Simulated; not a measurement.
A structure of Pt 8H (hcccccch) (a stacking that need not occur in nature) off equilibrium:

```xyz
8
Lattice="2.8073 0.0000 0.0000 -1.4037 2.4312 0.0000 0.0000 0.0000 18.3375" Properties=species:S:1:pos:R:3 pbc="T T T"
Pt     0.0000     0.0000     0.0000
Pt     0.0000     3.2416     2.2922
Pt     0.0000     1.6208     4.5844
Pt     0.0000     0.0000     6.8765
Pt     0.0000     3.2416     9.1687
Pt     0.0000     1.6208    11.4609
Pt     0.0000     0.0000    13.7531
Pt     0.0000     3.2416    16.0453
```

Level of theory: PBE (plane waves to 420 eV, PAW). Scalar-relativistic, without spin–orbit coupling. Its k-point mesh 21×21×3, Fermi–Dirac width 0.05 eV.

Q: What forces act on the atoms (eV/Å, in the order given), and what is the pressure?

A: 
```tsv
atom	Fx	Fy	Fz
Pt1	0.000	0.000	0.173
Pt2	0.000	0.000	0.177
Pt3	0.000	0.000	-0.037
Pt4	0.000	0.000	-0.018
Pt5	0.000	0.000	0.018
Pt6	0.000	0.000	0.037
Pt7	0.000	0.000	-0.177
Pt8	0.000	0.000	-0.173
```

Pressure: 0.34 GPa.
